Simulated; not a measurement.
Subject: the energy of one form of SiC over another. The value is E(A) − E(B), in meV per atom.

A: SiC (4H, P6₃mc), 8 atoms in the cell, strained: lattice held at the given values, k-point mesh 11×11×3 on the run's own vectors.
```xyz
8
Lattice="3.0787 0.0000 0.0000 -1.5394 2.6663 0.0000 0.0000 0.0000 10.0551" Properties=species:S:1:pos:R:3 pbc="T T T"
C      0.0000     0.0000     0.0051
Si     0.0000     1.7775     0.6262
C      0.0000     1.7775     2.5124
Si     1.5394     0.8888     3.1408
C      1.5394     0.8888     5.0326
Si     0.0000     1.7775     5.6537
C      0.0000     1.7775     7.5400
Si     0.0000     0.0000     8.1684
```

B: SiC (3C, zinc blende, F-43m), 6 atoms in the cell, strained: lattice held at the given values, k-point mesh 11×11×4 on the run's own vectors.
```
CELL_PARAMETERS angstrom
      3.07874     0.00000     0.00000
     -1.53937     2.66626     0.00000
      0.00000     0.00000     7.54133
ATOMIC_POSITIONS crystal
  C  0.00000 0.00000 0.00000
  Si 0.33333 0.66667 0.08333
  C  0.33333 0.66667 0.33333
  Si 0.66667 0.33333 0.41667
  C  0.66667 0.33333 0.66667
  Si 0.00000 0.00000 0.75000
```

All numbers come from an electronic-structure code, plane waves with PAW, its PAW set soft_1, cutoff 420 eV, 500 eV for r2SCAN. The structures are at rest with PBE, within the held lattices; other levels are single points on them. HSE06 runs on coarser k-point meshes, mended by the PBE difference between the two meshes. Neutral cells; Fermi-Dirac smearing of at most 0.05 eV in the solids, energies taken to zero width. The lattices are those relaxed with PBE or held as stated, so at other levels the solids can be strained, which adds to the spread. A dispersion term (D3(BJ), or D4 for r2SCAN) was computed beside these levels and is taken off wherever the name lacks it. Static lattices, no vibrational contributions. The structures are the rest points that the relaxations reached, not proven lowest.

Task: Predict the value from HSE06.

Result: -1 meV/atom for A less B, too close to call.

Task: What do the other levels give, and how wide is the spread?

Result: 
```
Method  value (meV/atom)  less HSE06
------  ----------------  ----------
PBE                   -1           0
r2SCAN                 0           1
```

The levels span only 1 meV/atom, too little to tell them apart.
